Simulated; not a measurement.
The parent structure is HgSe in the zinc blende structure (space group F-43m, No. 216; a = 6.1328 Å). Axes: x, y, z lie along the cube axes.

Level of theory: DFT with PBEsol, PAW potentials and a 420 eV plane-wave cutoff, spin-orbit coupling left out.

One thing is altered: tensor shear ε_xy = +0.57 % (engineering shear γ = 0.0114), atoms relaxed at fixed cell.

Task: What does the calculation give for the energy relative to the base and valley order after the change?

Result: The energy hardly moves; the valley order (the lowest conduction-band minima on the path, energy above the VBM, named in the base's zone) comes out as Γ 0.02 eV; L along [1-11] 0.99 eV; L along [11-1] 1.08 eV. The unstrained parent has no gap at this level: its valence and conduction bands touch at Γ in a threefold p-like level. The shear splits that level, so the 0.02 eV at Γ is a strain splitting and not the height of an s-like conduction valley.

Spin-orbit coupling, missing from the scalar runs, can matter with Hg. The cells carry an imposed strain or load. Whether these cells are dynamically stable was not tested. The final runs are not spin-polarised.
